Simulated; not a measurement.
Ge on the (111) surface of germanium (2x2 Ge adatom at T4; a constructed slab, bottom: 4 H on 4 bottom sites), one in a cell of 57 Å², energies for each. Energies are against an atom in bulk germanium (not a free atom), without zero-point or thermal terms; each row is named by its start (#2, #3: further inequivalent places of a kind).

Calculation: PBE (plane waves to 420 eV, PAW).

Model: 38-atom slab, 13.7 Å thick at the start with caps and adatoms under the adsorbate (thin: gaps and levels are the slab's own), 3x3x1 mesh, Fermi-Dirac 0.01 eV, dipole correction, 20 atoms held, the rest relaxed; each run with such symmetry as its start has; spin-polarised, no spin-orbit, no U, no dispersion correction.

A negative adsorption energy means that the adsorbate is more stable on the surface than in its reference. Starts that drift may end in the same place. Heights count from the host atoms within 0.3 Å of the top one. Moments of ungapped slabs depend on the mesh.

```
starting site                                                               E_ads (eV)  height (Å)  nearest host atom (Å)  bonded to  Δ work function (eV)  lateral drift (Å)  moment (μB)
--------------------------------------------------------------------------  ----------  ----------  ---------------------  ---------  --------------------  -----------------  -----------
top Ge                                                                            2.20        2.37                Ge 2.37         Ge                 -0.24                0.0          0.4
top Ge #2                                                                         1.84        1.29                Ge 2.44         Ge                 -0.12                0.0          1.5
over Ge at depth 1.5 Å (the adsorbate broke or entered a bond of the host)        0.69        0.91                Ge 2.51       2 Ge                 -0.01                0.5          0.0
bridge Ge-Ge (span 4.7 Å)                                                         0.84        0.51                Ge 2.44         Ge                 -0.25                0.5          0.0
```
